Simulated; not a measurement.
The structure below was relaxed with PBE (PAW; 420 eV plane waves; without spin-orbit coupling), at pressure 2.1 GPa.

```xyz
5
Lattice="4.0108 0.0000 0.0000 0.0000 4.0108 0.0000 0.0000 0.0000 4.0108" Properties=species:S:1:pos:R:3 pbc="T T T"
K      0.0000     0.0000     0.0000
Nb     2.0054     2.0054     2.0054
O      0.0000     2.0054     2.0054
O      2.0054     2.0054     0.0000
O      2.0054     0.0000     2.0054
```

Problem. Find the space group and the Wyckoff positions.

Solution. Space group Pm-3m (No. 221); a = b = c = 4.011 Å, α = β = γ = 90.00°

```tsv
atom	site	symmetry	x	y	z
K	1a	m-3m	0.0000	0.0000	0.0000
Nb	1b	m-3m	0.5000	0.5000	0.5000
O	3c	4/mm.m	0.0000	0.5000	0.5000
```

Problem. Describe the coordination.

Solution. The crystal has 5 atoms in its conventional cell. Lattice parameters: a = 4.011 Å, b = 4.011 Å, c = 4.011 Å, α = 90.00°, β = 90.00°, γ = 90.00°. K has 12 O at 2.836 Å (cuboctahedral). Nb has 6 O at 2.005 Å (octahedral). O is coordinated by 2 Nb at 2.005 Å and 4 K at 2.836 Å (octahedral). (Neighbours: up to the widest gap in distance over summed covalent radii, below 1.35, at either atom; cation-cation and far metal-metal contacts left out.)

Load acts through the strain it causes; cell and atoms are relaxed under it. Whether these cells are dynamically stable was not tested. The cell was made from KNbO3 in the cubic perovskite structure (space group Pm-3m, No. 221) by this change: pressure 2.1 GPa. Many cubic perovskites are stable only at high temperature; tilts and polar distortions were not tested. This is not the structure that KNbO3 has at room temperature and ambient pressure.
